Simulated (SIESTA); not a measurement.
A relaxation of cell and atoms of HgTe (P3_121, the cinnabar-type high-pressure phase, not the zincblende phase of ambient conditions; 6 atoms in the cell) with SIESTA.

Computed with LDA PW92, numerical atomic orbitals DZP, PseudoDojo LDA standard norm-conserving potentials (rewritten from UPF to PSML) in SIESTA.

The change in words: atoms on their sites; MeshCutoff: 300 Ry → 150 Ry; MD.TypeOfRun: default → Broyden; MD.Steps: default → 40; MD.MaxForceTol: default → 0.02 eV/Ang; MD.VariableCell: default → true; MD.MaxStressTol: default → 0.05 GPa. Reference geometry:
```xyz
6
Lattice="4.6787 0.0000 0.0000 -2.3394 4.0519 0.0000 0.0000 0.0000 10.4753" Properties=species:S:1:pos:R:3 pbc="T T T"
Hg     0.7396     1.2810     0.0000
Hg     3.2496     0.0000     3.4918
Hg    -1.5998     2.7709     6.9835
Te     1.1359     1.9675     5.2377
Te     2.4069     0.0000     8.7294
Te    -1.2034     2.0844     1.7459
```

Reference input (self-consistent single point, DFT, LDA PW92, numerical atomic orbitals DZP, PseudoDojo LDA standard norm-conserving potentials (rewritten from UPF to PSML)): XC.functional = LDA; XC.authors = PW92; potentials = PseudoDojo LDA standard; PAO.BasisSize = DZP; PAO.EnergyShift = 0.01 Ry; MeshCutoff = 300 Ry; kgrid.MonkhorstPack = 2 2 1; OccupationFunction = FD; ElectronicTemperature = 20 meV; MaxSCFIterations = 150; SCF.Mixer.Method = Pulay; SCF.Mixer.Weight = 0.2. This run's input differs from it in these lines:

```diff
@@ -19,3 +19,3 @@
      0.739564638    1.280963872    0.000000000  1
-     3.249588856    0.000000000    3.491765175  1
+     3.199587408    0.000000000    3.491765175  1
     -1.599794046    2.770924128    6.983540825  1
@@ -30,3 +30,3 @@
 PAO.EnergyShift              0.01 Ry
-MeshCutoff                   300 Ry
+MeshCutoff                   150 Ry
 %block kgrid.MonkhorstPack
@@ -45,2 +45,7 @@
 Diag.ParallelOverK           true
+MD.TypeOfRun                 Broyden
+MD.Steps                     40
+MD.MaxForceTol               0.02 eV/Ang
+MD.VariableCell              true
+MD.MaxStressTol              0.05 GPa
 WriteForces                  true
```

Output (shortened: the first step's SCF cycle, forces and pressure of -51 kBar, then the end of the run, with the steps between left out):

```
        iscf     Eharris(eV)        E_KS(eV)     FreeEng(eV)     dDmax    Ef(eV) dHmax(eV)
   scf:    1   -21834.194834   -22015.271029   -22015.271032  1.539057 -0.166509 43.348101
   scf:    2   -22191.373324   -22125.999335   -22125.999335  0.564392 -1.925556 12.568806
   scf:    3   -22137.258587   -22132.787496   -22132.787496  0.283238 -2.033433  4.012435
   scf:    4   -22128.880711   -22131.940641   -22131.940641  0.379977 -2.363276  5.517373
   scf:    5   -22134.209661   -22133.408809   -22133.408809  0.258908 -2.338524  0.656732
   [... 3 lines left out ...]
   scf:    9   -22133.433443   -22133.433401   -22133.433401  0.000938 -2.336331  0.011006
   scf:   10   -22133.433410   -22133.433406   -22133.433406  0.000282 -2.338415  0.004708
   scf:   11   -22133.433407   -22133.433407   -22133.433407  0.000187 -2.339790  0.000055
   scf:   12   -22133.433407   -22133.433407   -22133.433407  0.000004 -2.339765  0.000167
SCF Convergence by DM+H criterion
max |DM_out - DM_in|         :     0.0000042532
max |H_out - H_in|      (eV) :     0.0001671051
SCF cycle converged after 12 iterations

Using DM_out to compute the final energy and forces

siesta: E_KS(eV) =           -22133.4334

siesta: E_KS - E_eggbox =    -22133.4334

siesta: Atomic forces (eV/Ang):
     1    0.050116    0.086803   -0.000000
   [... lines left out ...]
siesta: Pressure (static):        -51.07288033  kBar
siesta: Pressure (total):        -51.07288033  kBar
No target stress found, assuming hydrostatic MD.TargetPressure.
Target stress (kBar)
outcell: Cell volume (Ang**3)        :    168.4021
        iscf     Eharris(eV)        E_KS(eV)     FreeEng(eV)     dDmax    Ef(eV) dHmax(eV)
siesta: Pressure (static):          2.34445636  kBar
siesta: Pressure (total):          2.34445636  kBar
outcell: Cell volume (Ang**3)        :    168.4021
siesta: FreeEng =    -22134.206367
   [... lines left out ...]
siesta:      5    0.148655   -0.042829   -0.041116
siesta:      6   -0.111696    0.107184    0.041235
siesta: ----------------------------------------
siesta:    Tot   -0.023601   -0.040899    0.000089

siesta: Stress tensor (static) (eV/Ang**3):
siesta:    -0.005822    0.002147    0.001916
siesta:     0.002147   -0.003344   -0.001106
siesta:     0.001916   -0.001106    0.004777

siesta: Constrained stress tensor (static) (eV/Ang**3):
siesta:    -0.005822    0.002147    0.001916
siesta:     0.002147   -0.003344   -0.001106
siesta:     0.001916   -0.001106    0.004777

siesta: Cell volume =        168.402091 Ang**3

siesta: Pressure (static):
siesta:                Solid            Molecule  Units
siesta:           0.00001594          0.00002608  Ry/Bohr**3
siesta:           0.00146329          0.00239443  eV/Ang**3
siesta:           2.34445636          3.83630046  kBar
```

The relaxation ended unconverged at its limit of 40 steps, with forces of up to about 0.2 eV/Å left against the tolerance of 0.02 eV/Å, so the last cell and energy are not those of a relaxed structure.

The starting cell comes from a database of computed structures (which also holds hypothetical and non-ambient phases and stackings), without a prior relaxation at this level. Its lattice was rescaled by up to half a per cent. Values carry the incompleteness of an atom-centred basis.

Cost on one core of a shared machine: roughly 2 min.
